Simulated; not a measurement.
Structure of amorphous B12Te40 (periodic cell):

```yaml
crystal:
  lattice:
    - [11.40521, 0.00000, 0.00000]
    - [0.00000, 11.40521, 0.00000]
    - [0.00000, 0.00000, 11.40521]
  atoms:
    - { symbol: B, position: [0.53156, 0.13888, 0.63820] }
    - { symbol: B, position: [0.67978, 0.10625, 0.69818] }
    - { symbol: B, position: [0.79267, 0.86996, 0.16957] }
    - { symbol: B, position: [0.65454, 0.47495, 0.99699] }
    - { symbol: B, position: [0.92484, 0.84505, 0.11024] }
    - { symbol: B, position: [0.64973, 0.10823, 0.54821] }
    - { symbol: B, position: [0.00210, 0.70833, 0.71192] }
    - { symbol: B, position: [0.54395, 0.22895, 0.51389] }
    - { symbol: B, position: [0.70837, 0.58757, 0.28165] }
    - { symbol: B, position: [0.24649, 0.39242, 0.14162] }
    - { symbol: B, position: [0.28555, 0.05224, 0.47183] }
    - { symbol: B, position: [0.14729, 0.10720, 0.49442] }
    - { symbol: Te, position: [0.39089, 0.27471, 0.07845] }
    - { symbol: Te, position: [0.78251, 0.32643, 0.95991] }
    - { symbol: Te, position: [0.36313, 0.91879, 0.00448] }
    - { symbol: Te, position: [0.08756, 0.63965, 0.54703] }
    - { symbol: Te, position: [0.27356, 0.58407, 0.09110] }
    - { symbol: Te, position: [0.73458, 0.65292, 0.94786] }
    - { symbol: Te, position: [0.74028, 0.05739, 0.13599] }
    - { symbol: Te, position: [0.73765, 0.24338, 0.43875] }
    - { symbol: Te, position: [0.40369, 0.19309, 0.37805] }
    - { symbol: Te, position: [0.32077, 0.66452, 0.64618] }
    - { symbol: Te, position: [0.97545, 0.00407, 0.00619] }
    - { symbol: Te, position: [0.51918, 0.72312, 0.82003] }
    - { symbol: Te, position: [0.63663, 0.42958, 0.19185] }
    - { symbol: Te, position: [0.51129, 0.00493, 0.24398] }
    - { symbol: Te, position: [0.49334, 0.41399, 0.57840] }
    - { symbol: Te, position: [0.39567, 0.99468, 0.63135] }
    - { symbol: Te, position: [0.73502, 0.94974, 0.80296] }
    - { symbol: Te, position: [0.13927, 0.74446, 0.84629] }
    - { symbol: Te, position: [0.54149, 0.20218, 0.82414] }
    - { symbol: Te, position: [0.05546, 0.05849, 0.66494] }
    - { symbol: Te, position: [0.90178, 0.86297, 0.63140] }
    - { symbol: Te, position: [0.06780, 0.31960, 0.11224] }
    - { symbol: Te, position: [0.25553, 0.47189, 0.32243] }
    - { symbol: Te, position: [0.46798, 0.48283, 0.91939] }
    - { symbol: Te, position: [0.67096, 0.57240, 0.47640] }
    - { symbol: Te, position: [0.25923, 0.35603, 0.71850] }
    - { symbol: Te, position: [0.94316, 0.85084, 0.31602] }
    - { symbol: Te, position: [0.00826, 0.11292, 0.34513] }
    - { symbol: Te, position: [0.03501, 0.39296, 0.87530] }
    - { symbol: Te, position: [0.62170, 0.93203, 0.46465] }
    - { symbol: Te, position: [0.25992, 0.88481, 0.35960] }
    - { symbol: Te, position: [0.90550, 0.58924, 0.29327] }
    - { symbol: Te, position: [0.99803, 0.67111, 0.05039] }
    - { symbol: Te, position: [0.63726, 0.74853, 0.18732] }
    - { symbol: Te, position: [0.19340, 0.07492, 0.11947] }
    - { symbol: Te, position: [0.12117, 0.30870, 0.51650] }
    - { symbol: Te, position: [0.79013, 0.27377, 0.71058] }
    - { symbol: Te, position: [0.43169, 0.71492, 0.41975] }
    - { symbol: Te, position: [0.86213, 0.57314, 0.73258] }
    - { symbol: Te, position: [0.29143, 0.11032, 0.84534] }
```

Method: PBE, scalar-relativistic without spin-orbit coupling, PAW (unnamed code default set, large-core Te) (plane waves to 420 eV). Neutral PBE cell, which sets geometry, pressure and energy: sampling: a 2×2×2 Γ-centred mesh; Fermi-Dirac width 0.05 eV; no spin polarisation.

The cell was made by melting and quenching with the CHGNet potential and then relaxed with DFT. The hot cell started wider than the set density and was brought back towards it in steps. It is the lowest in DFT energy of 2 quenches. It is a model cell: composition and starting density were chosen by hand, and all elements were melted together. No dispersion term was used. A short ab initio anneal came between quench and relaxation. Its density started from a set value of 5.86 and ended at 5.86 g/cm³. Cooling (nominally 120 K/ps over its main leg) ran many orders faster than in experiment, which tends to leave more defects and strain. One small periodic cell is one sample of the glass; other quenches scatter about these values. The volume was held where the preparation left it.

**Question.** Give the pressure, the energy against reference phases and the spacing of the highest filled and lowest empty levels.

**Answer.** 
| Quantity | Value |
|---|---|
| Pressure on a 2×2×2 Γ-centred mesh | 14.4 kbar |
| Largest force and stress component on that mesh (the relaxation ran on one k-point at (1/4, 1/4, 1/4)) | 0.21 eV/Å and 1.7 GPa |
| Energy relative to trigonal Te + alpha boron (lowest mix at this level among the phases computed, not always the ambient ones) | 0.268 eV/atom |
| Gap on a 2×2×2 Γ-centred mesh (PBE) | within the smearing (under twice its width) |

The levels at the Fermi energy are partly filled. A closed spacing in one fast-quenched cell at PBE doesn't show the material to be a metal.

Bonds are counted up to B-B 2.08 Å, B-Te 2.58 Å, Te-Te 3.31 Å.
